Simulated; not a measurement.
Band offsets of Ge less Si at a (110) junction, Ge in the diamond structure at its PBE lattice, Si stretched in the plane to match it and relaxed along the normal (so the offsets are those of strained Si), plain interfaces, from a 6/10 superlattice relaxed at PBE. Every level ran on that geometry; hybrids on coarser meshes. PBE makes the lattice of Ge too long, which lowers its conduction edge at Γ, so the conduction offset and the type of alignment can differ at the measured lattice.

Levels used, each named beside its values: PBE (plane waves to 420 eV, PAW); HSE06 (plane waves to 420 eV, PAW); HSE06 with spin-orbit coupling (plane waves to 420 eV, PAW). Geometries and values that name no level are of the first. Values not marked SOC have no spin–orbit coupling; PBE gaps are too small against experiment. Its k-point mesh 8×6×1, Fermi–Dirac width 0.01 eV. HSE06 ran on meshes of its own (5×4×5, 4×3×1, 4×3×5, 4×3×4); its edges and gaps are taken over the mesh and over extra points off it, mostly where PBE has its edges.

| level | valence offset (eV) | conduction offset (eV) | alignment |
|---|---|---|---|
| HSE06 | +0.38 | -0.16 | type I |
| HSE06+SOC | +0.47 | -0.14 | type I |

Task: Why is there no PBE row?

Result: PBE closes the gap of bulk Ge on this lattice, so Ge has no separate valence and conduction edges there, and a conduction offset or type of alignment would mean little.
